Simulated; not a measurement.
Take BeTe in the zinc blende structure (space group F-43m, No. 216; a = 5.664 Å) as the base. Axes: x, y, z lie along the cube axes.

All numbers come from PBE (PAW, no spin-orbit coupling).

Now apply this change: the cell is stretched by 2.00 % along z with no lateral relaxation, atoms relaxed at fixed cell.

Question: Predict the stress tensor and what it implies for the stiffness.

Answer: Stress of the strained cell less that of the base (GPa, compression positive):
```
  -0.67    0.00    0.00
   0.00   -0.67    0.00
   0.00    0.00   -1.88
```

Then −Δσ_ii/ε with ε = 0.0200 gives secant stiffness values (nonlinear terms included at this strain): C33 ≈ 94 GPa, C13 ≈ 34 GPa and C23 ≈ 34 GPa.

Whether these cells are dynamically stable was not tested.
